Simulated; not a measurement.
Start of a relaxation of (Ru,Mo) alloy cell MoRu (hexagonal close-packed start), prepared with a machine-learned potential:

```xyz
16
Lattice="0.0000 -5.0044 -4.4984 0.0000 5.0044 -4.4984 5.3220 0.0000 4.4984" Properties=species:S:1:pos:R:3 pbc="T T T"
Mo     1.3271    -0.6100    -3.3738
Mo     5.3254     1.8922     1.1246
Mo     5.3254    -3.1121     1.1246
Ru     3.9673    -0.7652     1.1246
Ru     2.6852     1.7370    -3.3738
Ru     2.6852    -3.2673    -3.3738
Mo     1.3271     4.3944    -3.3738
Ru     3.9673    -0.7652    -3.3738
Mo     2.6644    -1.8922    -1.1246
Ru     1.3063     0.7652    -1.1246
Ru     1.3063     0.7652    -5.6231
Ru     0.0242     3.2674    -5.6231
Mo     3.9881     0.6100    -1.1246
Mo     3.9881    -4.3944    -1.1246
Mo     2.6644     3.1121    -1.1246
Ru     0.0242    -1.7370    -5.6231
```

The numbers are results of PBE (plane waves to 420 eV, PAW), not measurements. Spin–orbit coupling is left out; the runs are not spin-polarised. Its k-point mesh 6×6×6, Fermi–Dirac width 0.05 eV.

Held fixed: nothing of the cell; free forces relaxed under 0.03 eV/Å.

### Question
What does it relax into, and how much energy is released?

### Answer
The energy falls by 0.662 eV, and the end has space group Pnma, which the start had and the run cannot lower.

```xyz
16
Lattice="0.0000 -4.9086 -4.3991 0.0000 4.9086 -4.3991 5.5009 0.0000 4.3991" Properties=species:S:1:pos:R:3 pbc="T T T"
Mo     1.4409    -0.6721    -3.2993
Mo     5.4352     1.7822     1.0998
Mo     5.4352    -3.1265     1.0998
Ru     4.1080    -0.7951     1.0998
Ru     2.7681     1.6592    -3.2993
Ru     2.7681    -3.2494    -3.2993
Mo     1.4409     4.2365    -3.2993
Ru     4.1080    -0.7951    -3.2993
Mo     2.6847    -1.7822    -1.0998
Ru     1.3575     0.7951    -1.0998
Ru     1.3575     0.7951    -5.4989
Ru     0.0177     3.2494    -5.4989
Mo     4.1914     0.6721    -1.0998
Mo     4.1914    -4.2365    -1.0998
Mo     2.6847     3.1265    -1.0998
Ru     0.0177    -1.6592    -5.4989
```
